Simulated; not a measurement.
A structure of GaS on SnS2 (SnS2 octahedral (1T); layers strained to one cell) off equilibrium:

```
CELL_PARAMETERS angstrom
      3.66429     0.00000     0.00000
     -1.83214     3.17337     0.00000
      0.00000     0.00000    28.70000
ATOMIC_POSITIONS crystal
  S  0.66667 0.33333 0.31359
  Sn 0.00000 0.00000 0.36516
  S  0.33333 0.66667 0.41672
  S  0.33333 0.66667 0.52474
  Ga 0.66667 0.33333 0.56272
  Ga 0.66667 0.33333 0.64843
  S  0.33333 0.66667 0.68641
```

All values below come from PBE+D3(BJ) (plane waves to 420 eV, PAW). Scalar-relativistic, without spin–orbit coupling. Its k-point mesh 9×9×1, Fermi–Dirac width 0.01 eV. A dipole correction is on.

Problem. What forces act on the atoms (eV/Å, in the order given)?

Solution. 
```csv
atom,Fx,Fy,Fz
S1,0.000,0.000,-0.060
Sn2,0.000,0.000,-0.095
S3,0.000,0.000,-0.301
S4,0.000,0.000,0.658
Ga5,0.000,0.000,-0.138
Ga6,0.000,0.000,0.201
S7,0.000,0.000,-0.264
```
